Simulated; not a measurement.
Consider a 16-atom cell of (Ru,Os)Si started in the FeSi (B20) type structure, site fractions Ru 0.750, Os 0.250, short-range order -0.11 in the first shell of the mixed sites (0 is random, a negative value favours unlike neighbours), space group P1 at the end. Its start:

```xyz
16
Lattice="4.7136 0.0002 4.7137 -0.0003 4.7140 4.7142 -0.0004 -4.7138 4.7139" Properties=species:S:1:pos:R:3 pbc="T T T"
Ru     4.0319    -1.6750     6.3861
Ru     4.0292    -1.6753    11.1024
Ru     3.0371    -3.0406     8.7479
Os     3.0362     1.6774     8.7458
Ru     1.6765    -0.6802     7.7500
Os     1.6763    -0.6856     3.0382
Ru     0.6841    -4.0321     5.3996
Ru     0.6803     0.6807     5.3966
Si     0.7421     1.6244     3.0936
Si     0.7336     1.6173     7.8084
Si     1.6207    -1.6195     5.4551
Si     1.6204     3.0958     5.4473
Si     3.0919     0.7380    11.0522
Si     3.0929     0.7367     6.3292
Si     3.9719    -0.7404     8.6907
Si     3.9783     3.9816     8.6905
```

The mixing enthalpy is taken against the end members in the FeSi (B20) type type (which need not be the stable form of RuSi and OsSi), relaxed in the same cell and mesh.

Level of theory: PBE (plane waves to 420 eV, PAW). Spin–orbit coupling is left out; the runs are not spin-polarised. Its k-point mesh 7×6×6, Fermi–Dirac width 0.05 eV.

```tsv
end member	weight	volume per atom (Å³)
RuSi	0.750	13.27
OsSi	0.250	13.73
```

Predict the alloy's volume, bond lengths and mixing enthalpy.


- volume per atom: 13.38 Å³
- Ru–Si bonds: 2.551 Å on average, from 2.374 to 2.760 (42)
- Os–Si bonds: 2.558 Å on average, from 2.393 to 2.753 (14)
- mixing enthalpy per site of the mixed sublattice: -9 meV
- departure of the mean lattice parameter from Vegard's line: under 0.15 %, inside the noise of the relaxations
